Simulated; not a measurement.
Slab thickness and the (0001) surface of MgB2: the same face, mesh and vacuum, all atoms relaxed in the 1x1 cell under the symmetry of the ideal cut; the real face may buckle or reconstruct. Each slab ends in Mg on top and in a boron layer below, so γ is the mean of two unlike faces and the work function is that of the Mg face. The costs come from shared machines and don't show how cost grows with thickness.

Level of theory: PBE (plane waves to 420 eV, PAW).

```
atoms  thickness (Å)  γ (J/m²)  work function, top face (eV)                    rough cost
-----  -------------  --------  ----------------------------  ----------------------------
6                5.2       [?]                           [?]  very roughly 30 core-seconds
9                8.7      1.95                          4.18       roughly 50 core-seconds
12              12.3      1.97                          4.18        roughly 4 core-minutes
15              15.8      1.95                          4.18      roughly 110 core-seconds
18              19.3      1.97                          4.18      roughly 2.4 core-minutes
```

Some entries are withheld; supply them.


- 6, γ (J/m²): 2.03
- 6, work function, top face (eV): 4.20

From which thickness on does the surface energy stay within 0.03 J/m² of the thickest slab's?

from 9 atoms on.
